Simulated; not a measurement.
Given:

End structure of a Zr slab with (0001) or (111) faces (9 atoms a cell, 9 planes), at the in-plane lattice given:

```
CELL_PARAMETERS angstrom
      3.23000     0.00000     0.00000
      1.61500     2.79726     0.00000
      0.00000     0.00000    38.00000
ATOMIC_POSITIONS crystal
  Zr 0.00000 0.00000 0.21160
  Zr 0.66667 0.66667 0.27568
  Zr 0.00000 0.00000 0.34510
  Zr 0.66667 0.66667 0.41327
  Zr 0.00000 0.00000 0.48134
  Zr 0.66667 0.66667 0.54940
  Zr 0.00000 0.00000 0.61757
  Zr 0.66667 0.66667 0.68699
  Zr 0.00000 0.00000 0.75107
```

Slab: 9 atoms; k 12x12x1, smearing 0.1 eV, dipole-corrected; all atoms relaxed; held to the start's symmetry, so lower structures may exist; no spin, no spin-orbit, no U.

Task: Give the work function of the top face at the level PBE.

Result: 4.17 eV
